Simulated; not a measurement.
Phonon-limited resistivity of OsAl (Pm-3m) against temperature in μΩ·cm, the program with PBEsol, DFPT electron-phonon coupling, linearised Boltzmann equation, harmonic crystal at a fixed cell.

```tsv
T	ρ
50 K	0.43
77 K	1.08
100 K	1.67
150 K	…
200 K	…
250 K	5.4
273 K	5.9
300 K	6.6
350 K	7.8
400 K	8.9
500 K	11.3
600 K	13.6
```

### Question
Some entries are withheld; supply them.

### Answer

- 150 K, ρ: 2.9
- 200 K, ρ: 4.2

A metal at this level (no band gap). Only scattering by harmonic phonons is included (no impurities, grain boundaries, electron-electron scattering or thermal expansion). Spin-orbit coupling is left out, which matters with elements this heavy. Halving the electron mesh (28x28x28) moves the resistivity by up to 7 %. Smearing 0.20 eV; phonons on a 5x5x5 q mesh, which this run doesn't test and which matters most at low temperature.

Computed structure with no diffraction record at hand here (it may be known, metastable or hypothetical): OsAl (Pm-3m).
